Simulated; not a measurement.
The starting structures come from a database of crystals and need not be the phases stable at ambient conditions.

By PBEsol, the system below comes out a metal.

## Open channels of LiPd (Pm-3m, CsCl type, not sure to be the ambient phase, 2 atoms a cell, 13.0 Å³ an atom, -2 GPa at this level) against energy

Method: PBEsol (plane waves, PAW).

Direction: normal of (001); mesh across the current 32×32; rigid bands, no spin-orbit coupling.

```json
[
 {"E − E_F (eV)": "-1.4", "G/A, both spins (10¹⁵ S/m²)": "1.2"},
 {"E − E_F (eV)": "-1.2", "G/A, both spins (10¹⁵ S/m²)": "1.8"},
 {"E − E_F (eV)": "-1.0", "G/A, both spins (10¹⁵ S/m²)": "1.7"},
 {"E − E_F (eV)": "-0.8", "G/A, both spins (10¹⁵ S/m²)": "1.4"},
 {"E − E_F (eV)": "-0.6", "G/A, both spins (10¹⁵ S/m²)": "0.98"},
 {"E − E_F (eV)": "-0.4", "G/A, both spins (10¹⁵ S/m²)": "[?]"},
 {"E − E_F (eV)": "-0.2", "G/A, both spins (10¹⁵ S/m²)": "0.89"},
 {"E − E_F (eV)": "0.0", "G/A, both spins (10¹⁵ S/m²)": "[?]"},
 {"E − E_F (eV)": "0.2", "G/A, both spins (10¹⁵ S/m²)": "0.71"},
 {"E − E_F (eV)": "0.4", "G/A, both spins (10¹⁵ S/m²)": "0.71"},
 {"E − E_F (eV)": "0.6", "G/A, both spins (10¹⁵ S/m²)": "0.72"},
 {"E − E_F (eV)": "0.8", "G/A, both spins (10¹⁵ S/m²)": "0.71"},
 {"E − E_F (eV)": "1.0", "G/A, both spins (10¹⁵ S/m²)": "0.70"},
 {"E − E_F (eV)": "1.2", "G/A, both spins (10¹⁵ S/m²)": "[?]"},
 {"E − E_F (eV)": "1.4", "G/A, both spins (10¹⁵ S/m²)": "0.60"}
]
```

Task: Some entries are withheld; supply them.

Result: 
- -0.4, G/A, both spins (10¹⁵ S/m²): 0.95
- 0.0, G/A, both spins (10¹⁵ S/m²): 0.77
- 1.2, G/A, both spins (10¹⁵ S/m²): 0.66
